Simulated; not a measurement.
# What V → Mg does to V2O3

Take V2O3 in the corundum structure (space group R-3c, No. 167; a = 4.775 Å, c = 14.228 Å (hexagonal axes); ferromagnetic) as the base.

It is then changed as follows: Mg takes the place of V on all its sites; the structure is relaxed again.

Level of theory: PBEsol, without spin-orbit coupling. k-mesh 11×11×11 (Γ-centred); smearing 0.05 eV (Fermi–Dirac), for the changed cell.

```csv
quantity,base,changed,shift
c/a ratio,2.980,2.552,-0.428
space group,R-3c (No. 167),R-3c (No. 167),–
shortest interatomic distance,1.947 Å,2.011 Å,+0.0645 Å
band gap,zero,zero,–
magnetic state,ferromagnetic,ferromagnetic,–
```

The magnetic state is the one reached from the starting moments; the real material's order can differ, and small cells can't hold many antiferromagnetic ones. No phonon test of stability was made. As relaxed here, Mg2O3 is a hypothetical phase, not in the database extracts checked. No Hubbard U is applied, and correlation can decide whether such a compound is a metal. The base started in C2/c and relaxed to R-3c at this level.
